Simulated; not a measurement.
HgF2: stress against strain

HgF2 (fluorite, Fm-3m, 14.160 Å³/atom and stress up to 0.01 GPa in the relaxed cell) under an equal strain ε in the (001) plane with the normal axis free, as in a coherent film. PBEsol in a plane-wave DFT program (PAW, default set), 420 eV, 10×10×10 Γ-centred mesh, Fermi-Dirac smearing 0.05 eV; ions are relaxed, or left where forces stay under 0.02 eV/Å, within the symmetry of each cell. Stress is positive for a compressed cell.

Here s stands for strain and y for stress xx.

| strain (%) | stress xx (GPa) |
|---|---|
| -1.50 | 2.33 |
| -1.00 | 1.55 |
| -0.50 | 0.77 |
| 0.00 | 0.01 |
| 0.50 | -0.76 |
| 1.00 | -1.52 |
| 1.50 | -2.28 |
| 3.00 | ? |

The 7 complete rows are fitted with a straight line, y against s. Means: s 0, y 0.014. About the means, the sum of products is -10.750 and the sum of squares of s is 7.0000; the slope is their ratio. Least squares gives y = 0.014 - 1.5357·s. Residuals (row less fit): 0.012, 0.000, -0.012, -0.004, -0.006, 0.002, 0.010; standard error 0.009 (degrees of freedom: 5). The slope gives the biaxial elastic modulus of this plane = 153.6 ± 0.4 GPa (± standard error of the fit, which holds the terms cut off).

**Question.** Predict the withheld y at s = 3.00 from the fit, and compare with the calculation.

**Answer.** y = 0.014 - 1.5357 × 3.0 = -4.593 GPa. The calculation gives -4.50 GPa, 0.093 GPa above the prediction (1.4 % of the range of y in the table). The row lies outside the fitted rows, so this is an extrapolation. From the scatter of the fitted rows alone, a prediction at this place has a standard error of 0.015 GPa, so the miss is 6.2 times that.

A polynomial of degree 2 through the 12 other runs of the series gives -4.52 there, so most of the miss is curvature that the fit leaves out. The start is a measured cell from the literature; how it stands against other phases or cation orders wasn't checked. Spin-orbit coupling is left out, which can shift these values for the heavy elements here. Rows are the converged runs of the series near zero and its far end, less any whose ions stayed unrelaxed beside relaxed ones; series whose fitted rows scatter by over a few per cent of the range, as at a crossing or softening among them, aren't shown in this form. Most that stay on the fit to the last digits aren't either.
